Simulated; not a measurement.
Adsorption energy and surface dipole of Cl on the 1x1 (01-12) surface of corundum (cut with top plane 2 O), one in a 1x1 cell, started at the site 'top Al', worked from the runs' numbers; total energies count from the potentials' own zero.

Host crystal: corundum, with a band gap (PBE, scalar-relativistic without spin-orbit coupling).

These are PBE (plane waves to 420 eV, PAW) values and carry that method's errors.

Model: 31-atom slab, 9.1 Å thick at the start under the adsorbate (thin: gaps and levels are the slab's own), 4x4x1 mesh, Fermi-Dirac 0.01 eV, dipole correction, 14 atoms held, the rest relaxed; no symmetry held; spin-polarised, ending with about 1.0 μB a cell; orders that need a larger cell were not tried, no spin-orbit, no U, no dispersion correction. At the end it is bonded to Al. In PBE it is, or lies within 0.03 eV of, the lowest of the starts that converged.

```json
[
 {"quantity": "slab with the adsorbate", "value": "-17783.158 eV"},
 {"quantity": "clean slab, same cell and mesh", "value": "-16703.774 eV"},
 {"quantity": "reference, ½ Cl2(g)", "value": "-1079.444 eV"},
 {"quantity": "area of the cell", "value": "24.92 Å²"},
 {"quantity": "change of the step from the bottom to the top vacuum level", "value": "1.157 eV"}
]
```

Q: What is the adsorption energy against this reference?

A: E(slab + adsorbate) − E(slab) − E(reference) = 0.06 eV, so in this state the adsorbate is less stable than in the reference, at a coverage of 4.01 a nm².

Q: What dipole does adsorption add to the slab along the outward normal (Helmholtz relation, ε₀ = 0.005526 e/(V·Å))?

A: p = −ε₀·A·ΔV = -0.159 e·Å = -0.77 D; its negative end points to the vacuum, which raises the vacuum level.
